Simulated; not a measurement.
Band offsets of CdS less ZnS at a (11-20) junction, both in the wurtzite type (ZnS held in this type, which need not be the stable form) on the lattice of CdS, plain interfaces, from a 7/7 superlattice relaxed at PBE. Every level ran on that geometry; hybrids on coarser meshes.

Values marked by level come from PBE (plane waves to 420 eV, PAW); HSE06 (plane waves to 420 eV, PAW). Geometries and values that name no level are of the first. Spin–orbit coupling is left out; PBE gaps are too small against experiment. Its k-point mesh 4×4×1, Fermi–Dirac width 0.01 eV. HSE06 ran on meshes of its own (3×3×6, 3×3×5, 3×3×1); its edges and gaps are taken over the mesh and over extra points off it, mostly where PBE has its edges.

| level | valence offset (eV) | conduction offset (eV) | alignment |
|---|---|---|---|
| PBE | -0.25 | -0.13 | type II |
| HSE06 edges, PBE line-up | ? | ? | ? |
| HSE06 | ? | ? | – |

**Question.** Some entries are withheld; supply them.

**Answer.** 
- HSE06 edges, PBE line-up, valence offset (eV): -0.23
- HSE06 edges, PBE line-up, conduction offset (eV): -0.20
- HSE06 edges, PBE line-up, alignment: type II
- HSE06, valence offset (eV): -0.24
- HSE06, conduction offset (eV): -0.21

Against the last row, PBE's valence offset differs by -0.01 eV and its conduction offset by +0.08 eV (PBE less that row).
